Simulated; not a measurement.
# LaMoN3: element substitutions

Take LaMoN3 (space group R3c, No. 161; a = 5.6503 Å, c = 13.7753 Å (hexagonal axes); a cell from a computed database, its experimental status unchecked) as the base.

Each row replaces one element on all its sites; cell and atoms are relaxed.

All numbers come from PBEsol (PAW; 420 eV plane waves; scalar-relativistic without spin-orbit coupling).

```csv
variant,band gap,space group,shortest interatomic distance
base,1.07 eV,R3c (No. 161),3.519 bohr
Mo → Ni,zero,R3m (No. 160),3.445 bohr
N → Sb,zero,R-3c (No. 167),5.093 bohr
Mo → W,0.99 eV,R3c (No. 161),3.584 bohr
```

With Sb and W present, leaving out spin-orbit coupling can change the band edges. No phonon test of stability was made. As relaxed here, LaNiN3 and LaMoSb3 are hypothetical phases, not in the database extracts checked. For LaWN3 in this form, whether it has been made was not checked. Starting moments died away, wholly or in part, for Mo → Ni; another magnetic solution may exist. The final runs are not spin-polarised. LaMoSb3 has a high density of states at the Fermi level and may be magnetic at this level. A zero or small gap of LaMoSb3 can be the functional's error rather than a property of the material.
